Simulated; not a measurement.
Step 3 of the relaxation of H interstitial in 4H silicon carbide, charge +1: positions (Å) and forces (eV/Å). Computed with PBE, PAW (plane waves to 420 eV). 2×2×2 shifted k-points, no spin polarisation. The relaxation began from host sites, with small random moves. Other starts of this defect can end lower.

```
97
Lattice="9.2823 0.0000 0.0000 0.0000 10.7182 0.0000 0.0000 0.0000 10.1293" Properties=species:S:1:pos:R:3:forces:R:3 pbc="T T T"
Si     0.0075    -0.0483     5.0415   -0.0239    0.0216    0.4520
Si    -0.0033    -0.0032    10.1437    0.1672    0.0555   -0.1258
Si     0.0029     1.7899     2.5420   -0.0657   -0.0480   -0.3557
Si     0.0191     3.6242     7.6271    0.1293   -0.3576   -0.1400
Si     1.5662     0.8672     7.6162   -0.0901    0.4087   -0.1839
Si     1.5914     2.6962     5.0452    0.0503    0.1466    0.1786
Si     1.5581     2.6727    10.1395   -0.1669    0.0304   -0.1008
Si     1.5516     4.4734     2.5321   -0.0071    0.0007   -0.0989
C      0.0011     0.0008     1.9160   -0.0010    0.1089    0.1122
C      0.0023     0.0267     6.9620   -0.0478   -0.5626   -0.0469
C     -0.0018     1.7858     4.4924    0.0169    0.0192    0.5638
C      0.0056     3.5721     9.5107   -0.0278   -0.0422    0.0575
C      1.5488     0.8914     9.5079   -0.0448   -0.0336    0.1079
C      1.5454     2.6768     1.9129    0.0364    0.0164    0.1022
C      1.5342     2.6765     6.9502    0.2783   -0.0628    0.2361
C      1.5516     4.4733     4.4305   -0.0651   -0.0460    0.0426
Si     0.0033     5.3694     5.0596    0.0857   -0.0579    0.0514
Si     0.0044     5.3613    10.1294    0.0024    0.1177    0.0837
Si     0.0011     7.1498     2.5273    0.0353   -0.0270    0.0130
Si     0.0027     8.9319     7.5988    0.0316    0.1823   -0.0098
Si     1.5521     6.2574     7.6000    0.0404    0.0355   -0.0588
Si     1.5521     8.0348     5.0617    0.0161   -0.0809    0.0390
Si     1.5505     8.0399    10.1254    0.0021    0.0072    0.0202
Si     1.5556     9.8213     2.5247    0.0249   -0.0776    0.0538
C      0.0036     5.3606     1.8987    0.0096    0.0162   -0.0478
C      0.0007     5.3739     6.9585   -0.0123    0.0124    0.0432
C      0.0022     7.1477     4.4330    0.0178    0.0030   -0.0176
C      0.0022     8.9384     9.5027   -0.0146   -0.0527    0.0465
C      1.5503     6.2533     9.4995   -0.0276   -0.0179    0.0084
C      1.5500     8.0370     1.8937   -0.0144    0.0359    0.0042
C      1.5478     8.0423     6.9604    0.0318   -0.0208    0.0083
C      1.5601     9.8155     4.4303   -0.0250    0.1345    0.0046
Si     3.0990    -0.0018     5.0746    0.0381   -0.1049   -0.2136
Si     3.0962    -0.0007    10.1287    0.0630   -0.0872    0.0042
Si     3.1007     1.7803     2.5272    0.0414    0.0089    0.0032
Si     3.0948     3.5687     7.5989    0.0176    0.0650    0.0009
Si     4.6506     0.8873     7.6013   -0.1036    0.0261   -0.0343
Si     4.6392     2.6891     5.0618    0.0514   -0.0448    0.0664
Si     4.6420     2.6779    10.1220    0.0074   -0.0743    0.0872
Si     4.6419     4.4675     2.5278    0.0180   -0.0089   -0.0019
C      3.0981    -0.0020     1.8959   -0.0190    0.0217    0.0159
C      3.1058    -0.0060     6.9576   -0.0354   -0.0105    0.2234
C      3.1091     1.7800     4.4330   -0.1212    0.0046   -0.0036
C      3.0927     3.5703     9.5048    0.0472   -0.0082   -0.0597
C      4.6443     0.8910     9.5003   -0.0341    0.0336    0.0386
C      4.6428     2.6803     1.8950   -0.0104    0.0157   -0.0814
C      4.6542     2.6804     6.9654    0.0134   -0.0892   -0.0605
C      4.6452     4.4679     4.4339   -0.0249    0.0069   -0.0203
Si     3.0962     5.3661     5.0594    0.1001   -0.0261    0.0849
Si     3.0963     5.3606    10.1254    0.0082    0.0112    0.0302
Si     3.0964     7.1440     2.5275    0.0052    0.0128    0.0265
Si     3.1004     8.9200     7.5993    0.0177    0.0706   -0.0667
Si     4.6432     6.2412     7.5940   -0.0155    0.0332    0.0130
Si     4.6441     8.0358     5.0600   -0.0200   -0.0163    0.0733
Si     4.6420     8.0354    10.1268    0.0133    0.0239    0.0029
Si     4.6393     9.8194     2.5346    0.0198   -0.0184   -0.0379
C      3.0972     5.3579     1.8943   -0.0189    0.0006   -0.0038
C      3.0928     5.3501     6.9606    0.0192    0.0644   -0.0183
C      3.0977     7.1461     4.4344   -0.0228   -0.0140   -0.0396
C      3.0972     8.9330     9.4984    0.0026   -0.0298    0.0404
C      4.6439     6.2494     9.4958    0.0004   -0.0414    0.0205
C      4.6431     8.0361     1.8963   -0.0207    0.0087   -0.0067
C      4.6452     8.0254     6.9596    0.0006    0.0464   -0.0101
C      4.6394     9.8207     4.4369    0.0087    0.0439    0.0315
Si     6.1803    -0.0057     5.0616    0.0892   -0.1129    0.1326
Si     6.1792    -0.0095    10.1384    0.0863    0.0233   -0.0522
Si     6.1818     1.7816     2.5187    0.0228   -0.0225    0.0773
Si     6.1897     3.5820     7.6051   -0.0546   -0.0295   -0.1104
Si     7.7152     0.8728     7.6301    0.1892   -0.3090   -0.0975
Si     7.6750     2.7046     5.0286   -0.0644    0.1557   -0.3949
Si     7.7393     2.6726    10.1392    0.1025    0.0994    0.0404
Si     7.7364     4.4775     2.5179    0.0234   -0.0501    0.1296
C      6.1864    -0.0054     1.9032    0.0329    0.0249   -0.0010
C      6.1873    -0.0078     6.9643    0.0006    0.0766   -0.0261
C      6.1732     1.7730     4.4282    0.0467    0.1532    0.0110
C      6.2008     3.5670     9.5031    0.0224    0.0087   -0.1004
C      7.7365     0.8930     9.5205   -0.1186   -0.0424   -0.0663
C      7.7423     2.6789     1.9153   -0.0498   -0.0097   -0.0223
C      7.7834     2.6482     6.9317    0.2952    0.0548    0.2004
C      7.7398     4.4794     4.4319   -0.0264   -0.1445   -0.0785
Si     6.1908     5.3645     5.0541   -0.1043    0.0789    0.1363
Si     6.1916     5.3631    10.1235    0.0143    0.0278    0.0603
Si     6.1893     7.1462     2.5264    0.0080    0.0117    0.0418
Si     6.1846     8.9229     7.6001    0.0775    0.0105   -0.0310
Si     7.7357     6.2640     7.6037    0.0717    0.0550   -0.0887
Si     7.7360     8.0307     5.0604    0.0226    0.1064    0.1097
Si     7.7375     8.0414    10.1296    0.0063   -0.0120   -0.0049
Si     7.7343     9.8209     2.5386   -0.0778   -0.0395   -0.0923
C      6.1890     5.3589     1.8938   -0.0098   -0.0031   -0.0380
C      6.2030     5.3520     6.9592   -0.0280    0.0099   -0.0347
C      6.1923     7.1483     4.4349   -0.0345   -0.0795   -0.0716
C      6.1906     8.9292     9.5010   -0.0393    0.0038    0.0242
C      7.7395     6.2542     9.5031    0.0049   -0.0153   -0.0110
C      7.7367     8.0395     1.8972    0.0076    0.0244    0.0084
C      7.7429     8.0511     6.9612   -0.1378   -0.1844   -0.0077
C      7.7313     9.8239     4.4394   -0.0323   -0.0797   -0.0792
H     -0.2101     1.9659     6.1180   -0.7360    0.4200   -0.7107
```

The cell's energy here lies 0.89 eV above the relaxed end, reached after 11 steps.
